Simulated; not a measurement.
Starting structure for Pt on the 1x1 (110) surface of zinc-blende GaAs (cut with top plane As + Ga), one in a 2x1 cell, started at the site 'bridge As-Ga (span 5.0 Å)'.

Host crystal: zinc-blende GaAs, with a band gap (PBE, scalar-relativistic without spin-orbit coupling).

```
CELL_PARAMETERS angstrom
      8.12558     0.00000     0.00000
      0.00000     5.74565     0.00000
      0.00000     0.00000    27.50000
ATOMIC_POSITIONS crystal
  As 0.00000 0.76212 0.34384
  As 0.50000 0.76212 0.34384
  Ga 0.25000 0.55290 0.36878
  Ga 0.75000 0.55290 0.36878
  As 0.25000 0.22684 0.42632
  As 0.75000 0.22684 0.42632
  Ga 0.00000 0.97491 0.42348
  Ga 0.50000 0.97491 0.42348
  As 0.00000 0.73504 0.50000
  As 0.50000 0.73504 0.50000
  Ga 0.25000 0.48141 0.50000
  Ga 0.75000 0.48141 0.50000
  As 0.25000 0.22684 0.57368
  As 0.75000 0.22684 0.57368
  Ga 0.00000 0.97492 0.57653
  Ga 0.50000 0.97492 0.57653
  As 0.00000 0.76211 0.65617
  As 0.50000 0.76211 0.65617
  Ga 0.25000 0.55290 0.63122
  Ga 0.75000 0.55290 0.63122
  Pt 0.12500 0.15751 0.68671
```

The numbers are results of PBE (plane waves to 420 eV, PAW), not measurements.

Model: 21-atom slab, 8.6 Å thick at the start under the adsorbate (thin: gaps and levels are the slab's own), 3x4x1 mesh, Fermi-Dirac 0.01 eV, dipole correction, 8 atoms held, the rest relaxed; no symmetry held; spin-polarised, no spin-orbit, no U, no dispersion correction. Held atoms (counted from 1): 1, 2, 3, 4, 5, 6, 7, 8.

Task: Which atoms move most when this structure relaxes, how far, and what energy is gained?

Result: the energy falls by 1.88 eV; the adsorbate ended below the top plane of the host. The run ends with a moment of 0.0 μB a cell. At the end it is bonded to 2 As + 2 Ga. In PBE it is, or lies within 0.03 eV of, the lowest of the starts that converged. Moves over a fifth of the largest (Å, atoms counted from 1):

| atom | Δx | Δy | Δz |
|---|---|---|---|
| Pt21 | -0.03 | -1.21 | -1.33 |
| As17 | 0.26 | -0.70 | 1.05 |
| Ga20 | 0.34 | -0.02 | 0.33 |
| Ga15 | -0.07 | 0.17 | -0.39 |
| Ga19 | 0.21 | 0.02 | 0.31 |

Path of the relaxation:

```csv
step,E − E_final (eV)
1,1.879
5,0.674
9,0.482
13,0.440
16,0.325
20,0.187
25,0.061
31,0.000
```
